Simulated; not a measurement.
Consider SnF₄ (space group I4/mmm, No. 139; a = 4.1053 Å, c = 8.1766 Å; layered, stacked along the Cartesian z axis). Axes: x, y, z lie along a, b, c of the conventional cell.

It is then changed as follows: strain tensor (xx, yy, zz, yz, xz, xy) = (+0.04, −0.71, +0.89, −0.47, −1.32, +0.59) %, atoms relaxed at fixed cell.

Levels (PAW): PBEsol (420 eV, no SOC); PBEsol+SOC (420 eV, spin-orbit coupling included).

The geometry is relaxed with PBEsol.

| Item | Value |
|---|---|
| PBEsol smallest direct gap | 3.53 eV |
| PBEsol gap character | indirect, V₂ → Γ |
| PBEsol lowest conduction level above the VBM at special points | Γ 3.28 eV; Z 4.34 eV; X 5.76 eV; Y 5.81 eV |
| PBEsol electron mass | 0.73 mₑ along z, 0.58 mₑ across (at Γ) |

Question: How does going to PBEsol+SOC change the smallest direct gap, gap character, lowest conduction level above the VBM at special points and electron mass?

Answer: The smallest direct gap is still 3.53 eV; the gap character remains indirect, V₂ → Γ; the lowest conduction level above the VBM at special points goes from Γ 3.28 eV; Z 4.34 eV; X 5.76 eV; Y 5.81 eV to Γ 3.29 eV; Z 4.34 eV; X 5.76 eV; Y 5.81 eV; the electron mass stays 0.73 mₑ along z, 0.58 mₑ across (at Γ).

Single points use the geometry relaxed with PBEsol. The spin-orbit shifts are approximate. Effective masses come from finite differences of ±0.01 Å⁻¹. No phonon test of stability was made. No dispersion term is included in the PBEsol runs. k-point labels follow each cell's own Brillouin zone.
